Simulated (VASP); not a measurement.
# Na2S: stress against strain

Na2S (antifluorite, Fm-3m, 22.875 Å³/atom and stress up to 0.05 GPa in the relaxed cell, cube axes along x, y and z) under an equal strain ε along x and y, with z held. PBEsol in VASP (plane waves, PAW), 480 eV, 8×8×8 Γ-centred mesh, Gaussian smearing 0.05 eV; ions are relaxed, or left where forces stay under 0.02 eV/Å, within the symmetry of each cell. Stress is positive for a compressed cell.

Here s stands for strain and y for stress xx.

| strain (%) | stress xx (GPa) |
|---|---|
| -3.00 | ? |
| -1.50 | 1.20 |
| -1.00 | 0.80 |
| -0.50 | 0.42 |
| 0.00 | 0.05 |
| 0.50 | -0.31 |
| 1.00 | -0.65 |
| 1.50 | -0.98 |

Task: Using a straight line, estimate the missing y at s = -3.00 from the other rows, showing the fit.

Result: Means: s 0, y 0.076. About the means, the sum of products is -5.0850 and the sum of squares of s is 7.0000; the slope is their ratio. Least squares gives y = 0.076 - 0.7264·s. Residuals (row less fit): 0.034, -0.002, -0.019, -0.026, -0.023, 0.000, 0.034; standard error 0.028 (degrees of freedom: 5). The slope gives the elastic constants C11 + C12 = 73 ± 1 GPa (± standard error of the fit, which holds the terms cut off). At the withheld row, y = 0.076 - 0.7264 × (-3.0) = 2.255 GPa. The calculation gives 2.52 GPa, 0.265 GPa above the prediction (7.6 % of the range of y in the table). The row lies outside the fitted rows, so this is an extrapolation. From the scatter of the fitted rows alone, a prediction at this place has a standard error of 0.043 GPa, so the miss is 6.2 times that.

A polynomial of degree 2 through the 12 other runs of the series gives 2.50 there, so most of the miss is curvature that the fit leaves out. Rows are the converged runs of the series near zero and its far end, less any whose ions stayed unrelaxed beside relaxed ones; series whose fitted rows scatter by over a few per cent of the range, as at a crossing or softening among them, aren't shown in this form. Most that stay on the fit to the last digits aren't either.
